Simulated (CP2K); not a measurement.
## Several settings converged on a (001) slab of PbTiO3 (cut from a parent of space group no. 99; 5 atoms in the cell)

```
CELL_PARAMETERS angstrom
      3.88830     0.00000     0.00000
      0.00000     3.88830     0.00000
      0.00000     0.00000    17.67419
ATOMIC_POSITIONS crystal
  Ti 0.50000 0.50000 0.49578
  Pb 0.00000 0.00000 0.60394
  O  0.50000 0.50000 0.39606
  O  0.00000 0.50000 0.51311
  O  0.50000 0.00000 0.51311
```

Base method: PBE, GPW, DZVP-MOLOPT-SR-GTH basis, GTH-PBE potentials (GTH_POTENTIALS) (CP2K).

Base settings: CUTOFF = 600 Ry; REL_CUTOFF = 50 Ry; SMEAR/METHOD = FERMI_DIRAC; ELECTRONIC_TEMPERATURE = 232.09 K; KPOINTS/SCHEME = MONKHORST-PACK 3 3 1; XC_FUNCTIONAL = PBE; Ti/BASIS_SET = DZVP-MOLOPT-SR-GTH-q12; Ti/POTENTIAL = GTH-PBE-q12; Pb/BASIS_SET = DZVP-MOLOPT-SR-GTH-q4; Pb/POTENTIAL = GTH-PBE-q4.

Core times come from one kind of shared machine, to one figure; runs under 30 s give none.

**The vacuum**

The mesh stays at the base's, so the ladder's end is converged at best in this setting alone.

Only quantities that move along the ladder and can be compared are tabulated; forces are left out, as grid noise moves with the cell; the gap is left out on so coarse a mesh.

```tsv
vacuum between outermost atoms (Å)	free energy less the last step's (meV/atom)	core time / last (rough)
3.0	-249.95	0.3
5.0	-107.19	–
7.0	-63.53	0.3
10.0	-36.55	0.3
14.0	-20.04	0.3
30.0	0.00	1
```

Smallest vacuum between outermost atoms (Å) that holds the free energy within 5 meV/atom: not settled: the last two steps still differ by 20 meV/atom, over half the tolerance, so the ladder does not show it.

**The k-point mesh**

Moved along: GAMMA_CENTERED.

Only quantities that move along the ladder and can be compared are tabulated.

| KPOINTS/SCHEME | free energy less the last step's (meV/atom) | largest difference of a force vector from the last step's (eV/Å) |
|---|---|---|
| MONKHORST-PACK 2 2 1 | 11.62 | 0.504 |
| MONKHORST-PACK 3 3 1 | 5.58 | 0.181 |
| MONKHORST-PACK 5 5 1 | 0.18 | 0.020 |
| MONKHORST-PACK 7 7 1 | 0.04 | 0.007 |
| MONKHORST-PACK 10 10 1 | -0.01 | 0.003 |
| MONKHORST-PACK 16 16 1 | 0.00 | 0.000 |

Coarsest KPOINTS/SCHEME that holds the free energy within 5 meV/atom of the last step, with all finer ones: MONKHORST-PACK 5 5 1; the step before is off by 5.6 meV/atom.

**The cutoff of the density grid**

The mesh stays at the base's, so the ladder's end is converged at best in this setting alone.

Only quantities that move along the ladder and can be compared are tabulated; the gap is left out on so coarse a mesh.

```csv
CUTOFF,free energy less the last step's (meV/atom),largest difference of a force vector from the last step's (eV/Å),core time / last (rough)
300 Ry,0.81,0.020,–
600 Ry,-0.58,0.028,0.2
720 Ry,-0.46,0.033,0.5
1200 Ry,0.00,0.000,1
```

Coarsest CUTOFF that holds the forces within 0.01 eV/Å: not settled: the last two steps still differ by 0.033 eV/Å, over half the tolerance, so the ladder does not show it.

Coarsest CUTOFF that holds the free energy within 0.5 meV/atom: not settled: the last two steps still differ by 0.46 meV/atom, over half the tolerance, so the ladder does not show it.

On the base run: the starting cell has typed, rounded lattice constants, without a prior relaxation at this level. The slab is cut from that crystal, and its faces are unrelaxed. Its lattice was rescaled by up to half a per cent. Spin polarisation is off, though cut faces can carry moments; a gap of a slab can lie between surface states. The cut splits a PbO plane, leaving Pb alone on one face and O alone on the other, so the slab is polar. No dipole correction was used, and the slow drift of the free energy at wide vacuum is mainly the dipole's interaction with its periodic images, not what a slab with whole PbO or TiO2 planes would show. Values carry the incompleteness of an atom-centred basis. In the base run, forces exceed 1 eV/Å.

Left out of this page: 2 runs of the series unsound by tests on forces, stress, charge or solver warnings.
